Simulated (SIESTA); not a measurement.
Worked example: relaxation of cell and atoms of LiZn (Fd-3m, 4 atoms in the cell) in SIESTA.

Level of theory: GGA PBEsol, numerical atomic orbitals DZP, PseudoDojo PBEsol standard norm-conserving potentials (rewritten from UPF to PSML) in SIESTA.

```
LiZn
1.0
    0.00000     3.03182     3.03182
    3.03182     0.00000     3.03182
    3.03182     3.03182     0.00000
Li Zn
2 2
Cartesian
  1.51591   1.51591   1.51591
  0.00000   0.00000   0.00000
  4.54774   4.54774   4.54774
  3.03182   3.03182   3.03182
```

Reference input (self-consistent single point, DFT, GGA PBEsol, numerical atomic orbitals DZP, PseudoDojo PBEsol standard norm-conserving potentials (rewritten from UPF to PSML)): XC.functional = GGA; XC.authors = PBEsol; potentials = PseudoDojo PBEsol standard; PAO.BasisSize = DZP; PAO.EnergyShift = 0.01 Ry; MeshCutoff = 300 Ry; kgrid.MonkhorstPack = 8 8 8; OccupationFunction = MP; OccupationMPOrder = 0; ElectronicTemperature = 0.05 eV; PAO.Polarization.NonPerturbative = true; MaxSCFIterations = 150. This run's input differs from it in these lines:

```diff
@@ -45,2 +45,7 @@
 Diag.ParallelOverK           true
+MD.TypeOfRun                 CG
+MD.Steps                     40
+MD.MaxForceTol               0.02 eV/Ang
+MD.VariableCell              true
+MD.MaxStressTol              0.05 GPa
 WriteForces                  true
```

Log, with long lists cut:

```
        iscf     Eharris(eV)        E_KS(eV)     FreeEng(eV)     dDmax    Ef(eV) dHmax(eV)
   scf:    1   -11505.698628   -11677.693064   -11677.696005  2.729441 -1.266688 47.622508
   scf:    2   -11788.114290   -11753.999604   -11753.999971  2.017279 -3.733024  7.361159
   scf:    3   -11755.789095   -11755.016040   -11755.016392  0.118582 -3.914848  3.234681
   scf:    4   -11754.538589   -11755.012375   -11755.012684  0.166277 -4.188007  3.091461
   scf:    5   -11755.356915   -11755.215310   -11755.215619  0.068403 -4.174688  0.857008
   scf:    6   -11755.226824   -11755.230445   -11755.230755  0.035214 -4.167399  0.340138
   scf:    7   -11755.234627   -11755.233059   -11755.233368  0.009202 -4.170371  0.053680
   scf:    8   -11755.233164   -11755.233121   -11755.233431  0.001210 -4.170926  0.014276
   scf:    9   -11755.233129   -11755.233126   -11755.233436  0.000540 -4.171124  0.001103
mix: Pulay -- inversion failed, > SVD [rank/size] 4 / 7
   scf:   10   -11755.233126   -11755.233126   -11755.233436  0.000015 -4.171127  0.000810
SCF Convergence by DM+H criterion
max |DM_out - DM_in|         :     0.0000148233
max |H_out - H_in|      (eV) :     0.0008102653
SCF cycle converged after 10 iterations

Using DM_out to compute the final energy and forces

siesta: E_KS(eV) =           -11755.2331

siesta: E_KS - E_eggbox =    -11755.2331

siesta: Atomic forces (eV/Ang):
     1    0.000030    0.000030    0.000030
   [... lines left out ...]
siesta: Pressure (static):        -54.34999341  kBar
siesta: Pressure (total):        -54.34999341  kBar
No target stress found, assuming hydrostatic MD.TargetPressure.
Target stress (kBar)
outcell: Cell volume (Ang**3)        :     51.6032
        iscf     Eharris(eV)        E_KS(eV)     FreeEng(eV)     dDmax    Ef(eV) dHmax(eV)
siesta: Pressure (static):          0.57821488  kBar
siesta: Pressure (total):          0.57821488  kBar
   [... lines left out ...]
outcell: Cell angles (23,13,12) (deg):     59.9413     59.9413     59.9413
outcell: Cell volume (Ang**3)        :     51.6032

siesta: Program's energy decomposition (eV):
siesta: FreeEng =    -11755.340013

siesta: Stress tensor (static) (eV/Ang**3):
siesta:    -0.000361   -0.000399   -0.000399
siesta:    -0.000399   -0.000361   -0.000399
siesta:    -0.000399   -0.000399   -0.000361

siesta: Constrained stress tensor (static) (eV/Ang**3):
siesta:    -0.000361   -0.000399   -0.000399
siesta:    -0.000399   -0.000361   -0.000399
siesta:    -0.000399   -0.000399   -0.000361

siesta: Cell volume =         51.603213 Ang**3

siesta: Pressure (static):
siesta:                Solid            Molecule  Units
siesta:           0.00000393          0.00000414  Ry/Bohr**3
siesta:           0.00036089          0.00037990  eV/Ang**3
siesta:           0.57821488          0.60866475  kBar
```

The relaxation ended unconverged: after the 40 steps allowed, the shear stress was still 0.064 GPa, above the tolerance of 0.05 GPa. In a cubic crystal this stress is zero by symmetry, so it and the drift of the cell angles from 60° to 59.94° are numerical artefacts, not a real distortion.

The starting cell comes from a database of computed structures (which also holds hypothetical and non-ambient phases and stackings), without a prior relaxation at this level. Values carry the incompleteness of an atom-centred basis.

Cost on one core of a shared machine: roughly 4 min.
